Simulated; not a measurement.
Start from HfO2 in the CdI2 type structure (space group P-3m1, No. 164; a = 3.208 Å, c = 4.515 Å; a hypothetical phase, not in the database extracts checked; layered, stacked along the Cartesian z axis).

It is then changed as follows: cell and atoms relaxed at a pressure of 9 GPa.

Levels (PAW): PBEsol-D3(BJ) (420 eV, spin-orbit coupling left out); r2SCAN (500 eV, spin-orbit coupling left out); HSE06 (420 eV, no SOC).

One geometry, relaxed with PBEsol-D3(BJ), under each level:

```csv
level,band gap,lowest conduction level above the VBM at special points,hole mass
PBEsol-D3(BJ),3.71 eV,M 3.71 eV; K 3.78 eV; A 4.57 eV; L 4.88 eV,"0.52 mₑ along c, 2.8 mₑ across (at Γ)"
r2SCAN,…,…,…
HSE06,5.37 eV,M 5.37 eV; K 5.49 eV; A 6.34 eV; Γ 6.67 eV,–
```

**Question.** Give the withheld r2SCAN results.

**Answer.** 
- r2SCAN, band gap: 4.26 eV
- r2SCAN, lowest conduction level above the VBM at special points: M 4.26 eV; K 4.33 eV; A 5.16 eV; L 5.46 eV
- r2SCAN, hole mass: 0.53 mₑ along c, 2.8 mₑ across (at Γ)

Single points use the geometry relaxed with PBEsol-D3(BJ). Their cutoffs differ, which shifts pressures a little. HSE06 gaps are upper bounds (no full band path). With Hf present, leaving out spin-orbit coupling can change the band edges. Load acts through the strain it causes; cell and atoms are relaxed under it. Masses are band curvatures over ±0.01 Å⁻¹ around the edge. Stability against distortions was not tested. Competing high-pressure phases were not computed.
